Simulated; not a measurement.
Symmetric slabs, relaxed from ideal cuts in 1x1 cells, of elemental solids: work function (eV) by functional, in the program (plane waves, PAW). All structures are PBE's; the other columns are single points with references at the same level. No spin-orbit coupling, Hubbard U or dispersion. The rows are a random draw from the class, without slabs that broke up, higher cuts of a face and adsorbates that left their site.

```csv
system,PBE (eV),r2SCAN (eV)
"fcc La (321), ideal cut with outer spacing 0.71 Å",2.94,2.94
"fcc Ag (332), ideal cut with outer spacing 0.44 Å",4.35,4.30
"hcp Zr (20-23), ideal cut with outer spacing 0.18 Å",3.60,?
"fcc Ir (322), ideal cut with outer spacing 0.47 Å",5.35,5.38
"hcp Os (21-33), ideal cut with outer spacing 0.13 Å",5.01,5.05
"hcp Ti (33-62), ideal cut with outer spacing 0.48 Å",3.41,3.39
"bcc Ta (331), ideal cut with outer spacing 0.38 Å",4.28,4.32
"fcc Rh (321), ideal cut with outer spacing 0.51 Å",4.66,4.62
```

### Question
Fit a straight line y = a·x + b by least squares to the 7 complete rows (x: PBE (eV); y: r2SCAN (eV)).

### Answer
the means are x̄ = 4.2857 and ȳ = 4.2857; Σ(x − x̄)² = 4.3794 and Σ(x − x̄)(y − ȳ) = 4.4394, so a = 1.014 and b = ȳ − a·x̄ = -0.059. The largest residual is 0.051.

### Question
What does the line predict for the withheld row, hcp Zr (20-23), ideal cut with outer spacing 0.18 Å, and what did the calculation give?

### Answer
the line gives 3.59; the calculation gave 3.58, a miss of -0.01, of the size of the fitted rows' scatter and rounding.

The program is a code for electronic structure.
